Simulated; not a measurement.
**Cs2AgAuCl6: pressure series**

The parent structure is Cs₂AgAuCl₆ (space group I4/mmm, No. 139; a = 7.1988 Å, c = 10.9735 Å).

Cell and atoms are relaxed at each pressure. The cell stays tetragonal (I4/mmm) up to 7 GPa and relaxes to cubic Fm-3m from 15 GPa on.

Level of theory: r2SCAN+rVV10 (PAW, spin-orbit coupling left out).

Notes on the quantities. band gap: an upper bound: an edge found on the path is not a true extremum; the base alone; enthalpy: H = E + PV relative to the base's energy.

```tsv
case	shortest interatomic distance	band gap	enthalpy
base	2.344 Å	0.48 eV	–
pressure −2 GPa	2.340 Å	0.98 eV	-0.38 eV/atom
pressure 3 GPa	2.345 Å	zero	+0.51 eV/atom
pressure 7 GPa	2.414 Å	zero	+1.12 eV/atom
pressure 15 GPa	___	zero	+2.25 eV/atom
pressure 30 GPa	2.292 Å	zero	+4.16 eV/atom
pressure 50 GPa	2.214 Å	zero	+6.46 eV/atom
pressure 75 GPa	2.147 Å	zero	+9.09 eV/atom
pressure 100 GPa	___	zero	+11.52 eV/atom
```

**Question.** Complete the table.

**Answer.** 
- pressure 15 GPa, shortest interatomic distance: 2.382 Å
- pressure 100 GPa, shortest interatomic distance: 2.098 Å

The mesh was chosen for an insulator and is coarse for the gapless cases. With Au present, leaving out spin-orbit coupling can change the band edges. Load acts through the strain it causes; cell and atoms are relaxed under it. Stability against distortions was not tested. No other phases were tried under pressure. No Hubbard U is applied, and correlation can decide whether such a compound is a metal. The final runs are not spin-polarised. Gaps under 0.05 eV, about the width of the smearing, are given as zero. A zero or small gap of Cs2AgAuCl6 under pressure 3 GPa can be the functional's error rather than a property of the material.
